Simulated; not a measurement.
**Li2S, response to strain**

Start from Li$_{2}$S in the anti-fluorite structure (space group Fm-3m, No. 225; a = 5.7057 Å).

Strains are applied to the cell and any free atomic positions relax.

Method: DFT with PBE, PAW potentials and a 420 eV plane-wave cutoff, no spin-orbit coupling.

Notes on the quantities. energy relative to the base: free energy F.

| change | band gap | width of the top valence band | energy relative to the base | pressure |
|---|---|---|---|---|
| base | 3.39 eV | 1.74 eV | 0 meV/atom | 0.00 GPa |
| isotropic strain −3.00 % | 3.32 eV | 2.00 eV | +17 meV/atom | 4.44 GPa |
| isotropic strain −2.50 % | 3.34 eV | 1.95 eV | +12 meV/atom | 3.58 GPa |
| isotropic strain −2.00 % | 3.35 eV | 1.91 eV | +7.5 meV/atom | 2.77 GPa |
| isotropic strain −0.50 % | 3.38 eV | 1.78 eV | +0.4 meV/atom | 0.63 GPa |
| isotropic strain +0.50 % | 3.40 eV | 1.71 eV | +0.4 meV/atom | -0.59 GPa |
| isotropic strain +1.00 % | 3.41 eV | 1.67 eV | +1.7 meV/atom | -1.15 GPa |
| isotropic strain +1.50 % | 3.42 eV | 1.63 eV | +3.8 meV/atom | -1.67 GPa |
| isotropic strain +2.00 % | 3.42 eV | 1.60 eV | +6.7 meV/atom | -2.15 GPa |
| isotropic strain +2.50 % | 3.43 eV | 1.56 eV | +10 meV/atom | -2.61 GPa |

Stability against distortions was not tested.
